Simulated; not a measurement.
Functionals compared on H on the 1x1 (10-10) surface of wurtzite AlN (cut with top plane Al + N), one in a 2x1 cell, started at the site 'top N', in the program (plane waves, PAW). The structure was relaxed with PBE; the other rows are single points on it, each with its references at the same level. Cutoff 420 eV (500 eV for r2SCAN). The points keep PBE's geometry, so the relaxation of a polaron and the settling of charge on one site are left out.

Set-up: 33 atoms, 8.9 Å thick at the start under the adsorbate (thin: gaps and levels are the slab's own); mesh 3x4x1; 0.01 eV smearing; dipole correction on; 16 atoms held, the rest relaxed; held to the start's symmetry, so lower structures may exist; spin-polarised, ending with about 1.0 μB a cell; orders that need a larger cell were not tried, no spin-orbit, no U, no dispersion correction. At the end it is bonded to N. In PBE it is, or lies within 0.03 eV of, the lowest of the starts that converged. These notes are the PBE run's. r2SCAN: The program's check for a lower electronic state was not made. Adsorption energies are against ½ H2(g). A negative adsorption energy means that the adsorbate is more stable on the surface than in its reference.

```tsv
functional	adsorption energy (eV)	magnetic moment of the cell (μB)	rough cost of the single point
PBE	-0.23	1.00	–
RPBE	[?]	1.00	very roughly 3 core-minutes
r2SCAN	-0.30	1.00	very roughly 6 core-minutes
```

**Question.** Some entries are withheld; supply them.

**Answer.** 
- RPBE, adsorption energy (eV): -0.17

The program is a quantum-chemistry and plane-wave code.
